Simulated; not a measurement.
Calculation: PBE (plane waves to 420 eV, PAW).

Host crystal: rock-salt TiC, a metal or without a clear band gap (PBE).

Electrostatic potential energy of an electron, averaged over planes parallel to the surface, in eV from the Fermi level, for O on the 1x1 (100) surface of rock-salt TiC (cut with top plane C + Ti), one in a 2x2 cell, started at the site 'bridge C-Ti (span 2.2 Å)':

(z (Å), V (eV)): (5.10, 4.46); (5.38, 4.46); (5.67, 4.46); (5.95, 4.45); (6.23, 4.45); (6.52, 4.44); (6.80, 4.42); (7.08, 4.39); (7.37, 4.31); (7.65, 4.14); (7.93, 3.78); (8.22, 3.01); (8.50, 1.36); (8.78, -2.58); (9.07, -9.86); (9.35, -15.96); (9.63, -16.14); (9.92, -11.10); (10.20, -5.18); (10.48, -1.31); (10.77, -1.41); (11.05, -5.94); (11.33, -13.03); (11.62, -17.42); (11.90, -15.38); (12.18, -8.84); (12.47, -2.95); (12.75, -0.70); (13.03, -2.90); (13.32, -8.76); (13.60, -15.35); (13.88, -17.48); (14.17, -13.17); (14.45, -6.11); (14.73, -1.58); (15.02, -1.49); (15.30, -5.45); (15.58, -11.60); (15.87, -16.70); (16.15, -16.37); (16.43, -10.25); (16.72, -3.64); (17.00, -0.45); (17.28, 1.10); (17.57, 2.54); (17.85, 3.85); (18.13, 4.40); (18.42, 4.58); (18.70, 4.64); (18.98, 4.67); (19.27, 4.68); (19.55, 4.69); (19.83, 4.69); (20.12, 4.69); (20.40, 4.69); (20.68, 4.69); (20.97, 4.69); (21.25, 4.69); (21.53, 4.69)

Model: 33-atom slab, 6.6 Å thick at the start under the adsorbate (thin: gaps and levels are the slab's own), 5x5x1 mesh, Fermi-Dirac 0.1 eV, dipole correction, 16 atoms held, the rest relaxed; symmetry of the start imposed; no spin, no spin-orbit, no U, no dispersion correction. At the end it is bonded to C + Ti. In PBE it is, or lies within 0.03 eV of, the lowest of the starts that converged.

The vacuum level lies 4.69 eV above the Fermi level over the top face and 4.46 eV above it under the bottom face.
